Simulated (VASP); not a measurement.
# Sn: energy against volume

Sn (diamond, Fd-3m, 36.801 Å³/atom and stress up to 0.01 GPa in the relaxed cell, cube axes along x, y and z) under an equal strain ε along all three axes. PBE in VASP (plane waves, PAW), 480 eV, 8×8×8 Γ-centred mesh, Methfessel-Paxton smearing 0.10 eV; ions are relaxed, or left where forces stay under 0.02 eV/Å, within the symmetry of each cell. Against the start cell, which lies near the measured one, the relaxed cell differs by 7.7 % in volume; the values below rest on it.

Here V stands for volume and E for E less E0.

```
volume (Å³/atom)  E less E0 (meV/atom)  pressure (GPa)
----------------  --------------------  --------------
33.587                               ?               ?
34.636                           16.15            2.51
35.169                            8.89            1.80
35.707                            3.89            1.15
36.251                            0.98            0.56
36.801                            0.00            0.01
37.355                            0.84           -0.50
37.916                            3.36           -0.96
38.481                            7.46           -1.39
39.053                           13.05           -1.78
```

Using the third-order Birch-Murnaghan form, a cubic in V^(-2/3), estimate the missing E at V = 33.587 from the other rows, showing the fit.

With u = V^(-2/3) - 0.0904, the rows have u = 0.0037127, 0.0027594, 0.0018213, 0.0008963, -0.0000156, -0.0009114, -0.0017963, -0.0026658, -0.0035246. Least squares gives E = -0.004 + 84.4·u + 1110488·u² + 10290510·u³. Residuals (row less fit): 0.007, -0.011, -0.006, 0.009, 0.005, 0.006, -0.008, -0.008, 0.007; standard error 0.010 (degrees of freedom: 5). Its minimum lies at u = -0.0000380, so V0 = (0.0903620)^(-3/2) = 36.81. There d²E/du² = 2219000 and d³E/du³ = 6.174e7, so B0 = (4/9) × 36.81^(-7/3) × 2219000 × 0.160218 = 35.0 GPa (the last factor turns the table's units into GPa). At the withheld row, u = 0.0056622, so E = -0.004 + 84.4 × 0.0056622 + 1110488 × 0.0056622² + 10290510 × 0.0056622³ = 37.945 meV/atom. The calculation gives 37.95 meV/atom, 0.005 meV/atom above the prediction (0.0 % of the range of E in the table). The row lies outside the fitted rows, so this is an extrapolation. From the scatter of the fitted rows alone, a prediction at this place has a standard error of 0.048 meV/atom, so the miss is 0.1 times that.

This level leaves no gap over 0.05 eV at strain -3.00, -2.00, -1.50, -1.00, -0.50, 0.00, 0.50, 1.00, 1.50, 2.00 %. Other structures, which can take over under pressure, weren't tried. The same form fitted to the pressure column gives B0' = 5.3. Sn is here grey tin, stable below 13 °C. Rows are the converged runs of the series near zero and its far end; series whose fitted rows scatter by over a few per cent of the range, as at a crossing or softening among them, aren't shown in this form.
